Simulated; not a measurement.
Terminations of the (100) surface of germanium (Ge plane on top), measured from the surface '2x1 monohydride'. Atoms come from or go to: Bi: rhombohedral Bi, Cl: ½ Cl2(g), F: ½ F2(g), Ge: germanium, H: ½ H2(g), N: ½ N2(g), S: ⅛ S8(g), Si: silicon, Sn: beta tin. ΔE is the energy of forming the row's surface from that one (negative: more stable at these reservoirs); the vacuum level's shift is aligned on the shared bottom. No zero-point or thermal terms. These are constructed structures in small cells; real faces may alloy, dewet or reconstruct in larger ones, and not all known structures of the face are among them. Slabs of about 11 Å, Fermi-Dirac smearing of 0.025 eV. Bottom of the slabs: dihydride, held. Relaxed from the named starts with such symmetry as they have, on meshes of like density; energies extrapolated to zero smearing; spin only where a row says so; no spin-orbit coupling, no U. Brackets mark spin-polarised runs, whose order is one that fits the cell. Where a second, spin-polarised start was run, the lower counts. A dash marks a value that is undefined for that row (no clear gap, or no work function of a gapped slab) or was not read reliably on its mesh.

Method: PBE (plane waves to 420 eV, PAW).

```json
[
 {"surface": "top plane replaced by Bi dimers, 2x1", "atoms added per 1x1": "+1 Bi, -1 Ge, -1 H", "ΔE per 1x1 (eV)": "?", "shift of the vacuum level (eV)": "-0.32", "work function (eV)": "–"},
 {"surface": "1x1 with two F on every atom (started symmetric)", "atoms added per 1x1": "+2 F, -1 H", "ΔE per 1x1 (eV)": "-4.04", "shift of the vacuum level (eV)": "3.73", "work function (eV)": "–"},
 {"surface": "2x1 dimers with Cl on every atom", "atoms added per 1x1": "+1 Cl, -1 H", "ΔE per 1x1 (eV)": "-1.41", "shift of the vacuum level (eV)": "1.54", "work function (eV)": "–"},
 {"surface": "p(2x1) symmetric dimers", "atoms added per 1x1": "-1 H", "ΔE per 1x1 (eV)": "?", "shift of the vacuum level (eV)": "0.12", "work function (eV)": "4.58"},
 {"surface": "2x1 dimers with F on every atom", "atoms added per 1x1": "+1 F, -1 H", "ΔE per 1x1 (eV)": "?", "shift of the vacuum level (eV)": "2.38", "work function (eV)": "–"},
 {"surface": "2x1 dimers with NH2 on every atom (dimers level; the two H of each NH2 differ in height by 0.5 Å)", "atoms added per 1x1": "+1 H, +1 N", "ΔE per 1x1 (eV)": "-0.51", "shift of the vacuum level (eV)": "-1.21", "work function (eV)": "–"},
 {"surface": "top plane replaced by Sn dimers, 2x1", "atoms added per 1x1": "-1 Ge, -1 H, +1 Sn", "ΔE per 1x1 (eV)": "0.37", "shift of the vacuum level (eV)": "-0.24", "work function (eV)": "3.99"},
 {"surface": "1x1 symmetric dihydride", "atoms added per 1x1": "+1 H", "ΔE per 1x1 (eV)": "0.20", "shift of the vacuum level (eV)": "-0.03", "work function (eV)": "–"},
 {"surface": "p(2x2) alternately buckled dimers", "atoms added per 1x1": "-1 H", "ΔE per 1x1 (eV)": "0.46", "shift of the vacuum level (eV)": "0.00", "work function (eV)": "–"},
 {"surface": "2x1 dimers with SH on every atom (like top atoms buckled by 0.7 Å)", "atoms added per 1x1": "+1 S", "ΔE per 1x1 (eV)": "-0.58", "shift of the vacuum level (eV)": "0.60", "work function (eV)": "–"},
 {"surface": "c(4x2) alternately buckled dimers", "atoms added per 1x1": "-1 H", "ΔE per 1x1 (eV)": "0.46", "shift of the vacuum level (eV)": "-0.01", "work function (eV)": "–"},
 {"surface": "top plane replaced by Si dimers, 2x1", "atoms added per 1x1": "-1 Ge, -1 H, +1 Si", "ΔE per 1x1 (eV)": "0.82", "shift of the vacuum level (eV)": "0.29", "work function (eV)": "–"}
]
```

Q: Complete the blanks.

A: 
- top plane replaced by Bi dimers, 2x1, ΔE per 1x1 (eV): -0.09
- p(2x1) symmetric dimers, ΔE per 1x1 (eV): 0.67
- 2x1 dimers with F on every atom, ΔE per 1x1 (eV): -2.96
